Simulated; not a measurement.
This concerns the energy of one form of Si over another. The value is E(A) − E(B), in meV per atom.

A: Si (R-3), 8 atoms in the cell; this is a cell whose start was taken from, or built on, an entry of a structure database, and that this text hasn't matched to a measured one, k-point mesh 8×8×8 on the run's own vectors.
```yaml
crystal:
  lattice:
    - [0.00000, 0.00000, 5.66289]
    - [-4.72194, -2.72622, -1.88763]
    - [4.72194, -2.72622, -1.88763]
  atoms:
    - { symbol: Si, position: [0.52166, 0.50186, 0.80374] }
    - { symbol: Si, position: [0.47834, 0.49814, 0.19626] }
    - { symbol: Si, position: [0.71792, 0.19626, 0.69811] }
    - { symbol: Si, position: [0.28208, 0.80374, 0.30189] }
    - { symbol: Si, position: [0.01981, 0.30189, 0.49814] }
    - { symbol: Si, position: [0.98019, 0.69811, 0.50186] }
    - { symbol: Si, position: [0.71398, 0.00000, 0.00000] }
    - { symbol: Si, position: [0.28602, 0.00000, 0.00000] }
```

B: Si (Ia-3), 8 atoms in the cell; this is a cell whose start was taken from, or built on, an entry of a structure database, and that this text hasn't matched to a measured one, k-point mesh 8×8×8 on the run's own vectors.
```
CELL_PARAMETERS angstrom
     -3.32896     3.32896     3.32896
      3.32896    -3.32896     3.32896
      3.32896     3.32896    -3.32896
ATOMIC_POSITIONS crystal
  Si 0.20300 0.20300 0.20300
  Si 0.79700 0.79700 0.79700
  Si 0.00000 0.29700 0.50000
  Si 0.00000 0.70300 0.50000
  Si 0.29700 0.50000 0.00000
  Si 0.70300 0.50000 0.00000
  Si 0.50000 0.00000 0.29700
  Si 0.50000 0.00000 0.70300
```

Plane-wave PAW calculations with the program, its default PAW set, cutoff 420 eV, 500 eV for r2SCAN. The structures are at rest with PBE; other levels are single points on them. HSE06 runs on coarser k-point meshes, mended by the PBE difference between the two meshes. Neutral cells; Fermi-Dirac smearing of at most 0.05 eV in the solids, energies taken to zero width. The lattices are those relaxed with PBE, so at other levels the solids can be strained, which adds to the spread. A dispersion term (D3(BJ), or D4 for r2SCAN) was computed beside these levels and is taken off wherever the name lacks it. No zero-point or thermal terms. No structure search was made; lower ones may exist.

Q: Give the value at the level HSE06.

A: 3 meV/atom for A less B, too close to call.

Q: List the value at the remaining levels and say how far they part.

A: 
```csv
Method,value (meV/atom),less HSE06
r2SCAN,10,7
```

The levels shown span 7 meV/atom, from HSE06 (3) to r2SCAN (10).
